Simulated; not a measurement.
Cell and atoms of molten Si34N36: The frame is taken from the liquid, at a set temperature of 3300 K (mean kinetic temperature of the stretch 3361 K), run with the CHGNet potential and a short-range wall. N atoms were pushed apart under 1.9 Å during the dynamics, to hinder bonds among them. The volume is set by the preparation, not predicted. It is a model cell: composition and starting density were chosen by hand, and all elements were melted together. Formal charges leave 28 electrons over. The stretch lasted under a few ps.

```
CELL_PARAMETERS angstrom
      9.33661     0.00000     0.00000
      0.00000     9.33661     0.00000
      0.00000     0.00000     9.33661
ATOMIC_POSITIONS crystal
  Si 0.45178 0.48622 0.19307
  Si 0.05282 0.18893 0.10812
  Si 0.46616 0.27467 0.47042
  Si 0.93229 0.53555 0.24708
  Si 0.66085 0.06122 0.12804
  Si 0.16606 0.43390 0.39036
  Si 0.93822 0.88777 0.59318
  Si 0.69478 0.49999 0.09595
  Si 0.48374 0.96661 0.40189
  Si 0.38541 0.64120 0.89197
  Si 0.31345 0.18555 0.92265
  Si 0.12425 0.68872 0.84889
  Si 0.18846 0.66916 0.09215
  Si 0.68271 0.05297 0.63010
  Si 0.31891 0.76454 0.56552
  Si 0.50984 0.27569 0.01302
  Si 0.94714 0.20738 0.72755
  Si 0.69421 0.08451 0.88088
  Si 0.99148 0.53622 0.73112
  Si 0.88061 0.23098 0.35758
  Si 0.23085 0.35997 0.77753
  Si 0.02047 0.64928 0.44838
  Si 0.60942 0.64536 0.42976
  Si 0.81976 0.89846 0.33555
  Si 0.50043 0.48697 0.68034
  Si 0.35554 0.88854 0.13407
  Si 0.23039 0.97367 0.65704
  Si 0.86366 0.72773 0.94777
  Si 0.64100 0.81226 0.09137
  Si 0.24714 0.15146 0.25617
  Si 0.10894 0.04306 0.85028
  Si 0.65028 0.78487 0.80937
  Si 0.51089 0.14203 0.73079
  Si 0.75040 0.42842 0.56002
  N  0.60479 0.24657 0.57255
  N  0.22644 0.23611 0.09352
  N  0.60837 0.32556 0.19954
  N  0.86721 0.58951 0.09698
  N  0.11240 0.54311 0.57356
  N  0.77500 0.95979 0.51487
  N  0.26351 0.96004 0.32495
  N  0.55468 0.64752 0.10794
  N  0.82998 0.52847 0.43598
  N  0.96194 0.81175 0.44997
  N  0.06096 0.98053 0.67027
  N  0.55485 0.64914 0.79958
  N  0.28863 0.77221 0.75933
  N  0.41152 0.13440 0.32768
  N  0.11329 0.23418 0.70790
  N  0.34167 0.71025 0.15230
  N  0.36251 0.38667 0.38061
  N  0.11390 0.27962 0.32399
  N  0.69516 0.77209 0.25565
  N  0.51301 0.95475 0.10371
  N  0.27725 0.00994 0.85977
  N  0.79768 0.08785 0.25033
  N  0.82670 0.07633 0.73140
  N  0.00222 0.17038 0.95022
  N  0.62973 0.24462 0.85599
  N  0.57781 0.96142 0.75167
  N  0.11486 0.48895 0.83920
  N  0.78694 0.90986 0.00322
  N  0.39876 0.46514 0.82574
  N  0.41993 0.04874 0.58025
  N  0.93278 0.70274 0.77540
  N  0.86596 0.36163 0.68010
  N  0.48008 0.77755 0.50482
  N  0.12629 0.55617 0.27902
  N  0.04686 0.75979 0.99965
  N  0.61989 0.52481 0.56704
```

Level of theory: PBE, scalar-relativistic without spin-orbit coupling (plane waves to 420 eV, PAW). Sampling: the zone centre alone; Fermi-Dirac width 0.1 eV; no spin polarisation.

### Question
What static pressure (without the ions' kinetic part) does the frame have on this sampling and cutoff?

### Answer
14.77 GPa

### Question
Which atoms bear the largest forces, and how large is the r.m.s. force component?

### Answer
Si34 (10.26 eV/Å along [0.60, -0.80, -0.04]), Si27 (9.87 eV/Å along [0.97, -0.04, -0.25]), Si33 (9.35 eV/Å along [-0.89, 0.45, 0.12]), Si19 (8.79 eV/Å along [-0.41, -0.62, -0.67]), Si7 (8.31 eV/Å along [-0.69, 0.34, 0.63]), Si6 (8.22 eV/Å along [0.67, -0.48, 0.57]), N58 (7.66 eV/Å along [-0.31, -0.38, -0.87]), N68 (7.31 eV/Å along [-0.48, 0.78, -0.40]). The r.m.s. component is 2.79 eV/Å.
